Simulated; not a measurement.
Cell and atoms of molten Nb$_{24}$P$_{24}$: The frame is taken from the liquid, at a set temperature of 3000 K (mean kinetic temperature of the stretch 3049 K), run with the CHGNet potential and a short-range wall. The volume is set by the preparation, not predicted. It is a model cell: composition and starting density were chosen by hand, and all elements were melted together. Levels lie close to the Fermi energy in this frame, and no moments were tried. The stretch lasted under a few ps.

```yaml
crystal:
  lattice:
    - [9.20563, 0.00000, 0.00000]
    - [0.00000, 9.20563, 0.00000]
    - [0.00000, 0.00000, 9.20563]
  atoms:
    - { symbol: Nb, position: [0.60762, 0.99371, 0.82313] }
    - { symbol: Nb, position: [0.13665, 0.23140, 0.33613] }
    - { symbol: Nb, position: [0.78316, 0.28160, 0.76469] }
    - { symbol: Nb, position: [0.34051, 0.11135, 0.08027] }
    - { symbol: Nb, position: [0.24588, 0.48675, 0.68297] }
    - { symbol: Nb, position: [0.14186, 0.51212, 0.26064] }
    - { symbol: Nb, position: [0.31118, 0.97227, 0.45321] }
    - { symbol: Nb, position: [0.41773, 0.36228, 0.13672] }
    - { symbol: Nb, position: [0.37904, 0.76419, 0.67262] }
    - { symbol: Nb, position: [0.69654, 0.05947, 0.15306] }
    - { symbol: Nb, position: [0.21957, 0.83464, 0.14996] }
    - { symbol: Nb, position: [0.42927, 0.68165, 0.38713] }
    - { symbol: Nb, position: [0.93842, 0.43606, 0.49399] }
    - { symbol: Nb, position: [0.27920, 0.06072, 0.74516] }
    - { symbol: Nb, position: [0.58011, 0.53692, 0.57955] }
    - { symbol: Nb, position: [0.46940, 0.25107, 0.67341] }
    - { symbol: Nb, position: [0.17394, 0.58824, 0.95565] }
    - { symbol: Nb, position: [0.73647, 0.78286, 0.98422] }
    - { symbol: Nb, position: [0.85974, 0.12441, 0.46475] }
    - { symbol: Nb, position: [0.78049, 0.78938, 0.53684] }
    - { symbol: Nb, position: [0.02641, 0.83857, 0.74639] }
    - { symbol: Nb, position: [0.67492, 0.50886, 0.27208] }
    - { symbol: Nb, position: [0.47738, 0.53233, 0.87130] }
    - { symbol: Nb, position: [0.05947, 0.32351, 0.98300] }
    - { symbol: P, position: [0.41785, 0.64225, 0.10589] }
    - { symbol: P, position: [0.74742, 0.40850, 0.01730] }
    - { symbol: P, position: [0.90149, 0.20829, 0.20857] }
    - { symbol: P, position: [0.13107, 0.27338, 0.60263] }
    - { symbol: P, position: [0.56199, 0.93375, 0.56977] }
    - { symbol: P, position: [0.72558, 0.59955, 0.78784] }
    - { symbol: P, position: [0.03376, 0.91557, 0.35845] }
    - { symbol: P, position: [0.85726, 0.01427, 0.68560] }
    - { symbol: P, position: [0.16884, 0.69768, 0.49189] }
    - { symbol: P, position: [0.69171, 0.79690, 0.26276] }
    - { symbol: P, position: [0.90691, 0.59523, 0.07950] }
    - { symbol: P, position: [0.83732, 0.11460, 0.94346] }
    - { symbol: P, position: [0.02240, 0.80112, 0.99681] }
    - { symbol: P, position: [0.98089, 0.47209, 0.75179] }
    - { symbol: P, position: [0.47812, 0.12608, 0.32652] }
    - { symbol: P, position: [0.88767, 0.62676, 0.31657] }
    - { symbol: P, position: [0.32258, 0.35206, 0.89248] }
    - { symbol: P, position: [0.43596, 0.82874, 0.94200] }
    - { symbol: P, position: [0.57810, 0.24923, 0.92905] }
    - { symbol: P, position: [0.06168, 0.12150, 0.83973] }
    - { symbol: P, position: [0.68393, 0.30943, 0.47891] }
    - { symbol: P, position: [0.33096, 0.42653, 0.44116] }
    - { symbol: P, position: [0.47037, 0.92585, 0.23150] }
    - { symbol: P, position: [0.07420, 0.07270, 0.13086] }
```

Level of theory: PBE, scalar-relativistic without spin-orbit coupling (plane waves to 420 eV, PAW). Sampling: one k-point at (1/4, 1/4, 1/4); Fermi-Dirac width 0.1 eV; no spin polarisation. One k-point is coarse where levels lie close to the Fermi energy, as here: forces can move by some tenths of an eV/Å on a denser mesh.

Q: What static pressure (without the ions' kinetic part) does the frame have on this sampling and cutoff?

A: 7.91 GPa

Q: Predict the force on each atom.

A: 
| atom | Fx | Fy | Fz |
|---|---|---|---|
| Nb1 | -0.04 | 0.90 | 0.06 |
| Nb2 | 1.68 | -0.01 | -0.46 |
| Nb3 | 0.34 | 2.86 | -1.69 |
| Nb4 | -0.32 | -1.66 | -1.93 |
| Nb5 | -0.90 | 2.09 | -1.72 |
| Nb6 | 0.10 | 2.18 | 0.39 |
| Nb7 | -1.74 | 0.13 | 0.54 |
| Nb8 | 0.61 | 1.09 | 2.19 |
| Nb9 | -0.19 | 0.72 | 1.66 |
| Nb10 | -1.91 | -0.70 | 0.54 |
| Nb11 | 1.12 | 0.20 | 2.11 |
| Nb12 | -0.70 | 0.57 | -2.58 |
| Nb13 | -0.95 | 0.17 | 0.41 |
| Nb14 | 1.21 | -1.43 | -0.20 |
| Nb15 | 0.50 | -2.29 | -0.14 |
| Nb16 | 0.36 | 0.52 | -1.08 |
| Nb17 | 0.64 | 0.01 | 0.09 |
| Nb18 | 0.33 | -0.61 | 0.41 |
| Nb19 | 0.71 | 0.18 | -1.98 |
| Nb20 | -0.49 | -0.31 | -0.53 |
| Nb21 | 2.27 | -1.03 | -1.53 |
| Nb22 | -1.62 | -0.40 | -0.69 |
| Nb23 | 3.94 | 3.04 | 0.71 |
| Nb24 | -0.97 | 1.28 | 1.94 |
| P25 | -0.70 | -0.64 | 1.21 |
| P26 | -0.27 | 0.39 | 0.78 |
| P27 | 0.24 | 1.77 | -0.22 |
| P28 | -0.14 | -3.32 | -0.48 |
| P29 | -0.90 | 0.69 | -0.30 |
| P30 | 1.26 | 0.92 | -0.92 |
| P31 | 0.80 | 0.45 | 0.44 |
| P32 | -1.31 | -0.51 | 0.96 |
| P33 | -0.20 | 0.30 | 0.47 |
| P34 | -0.51 | 0.12 | 0.13 |
| P35 | 1.21 | -0.93 | -0.15 |
| P36 | 0.19 | -1.86 | 1.28 |
| P37 | -2.18 | 0.37 | -0.34 |
| P38 | 0.17 | 1.09 | 1.30 |
| P39 | 0.83 | 3.98 | 0.50 |
| P40 | 2.41 | 0.79 | 1.18 |
| P41 | -2.91 | -4.37 | 0.29 |
| P42 | -0.75 | 0.03 | -1.13 |
| P43 | -1.78 | -1.22 | 0.85 |
| P44 | -1.79 | -2.14 | -0.98 |
| P45 | -0.49 | 0.87 | 0.16 |
| P46 | 1.52 | -1.05 | -1.13 |
| P47 | -0.52 | -2.15 | 0.15 |
| P48 | 1.78 | -1.07 | -0.54 |
(forces in eV/Å)
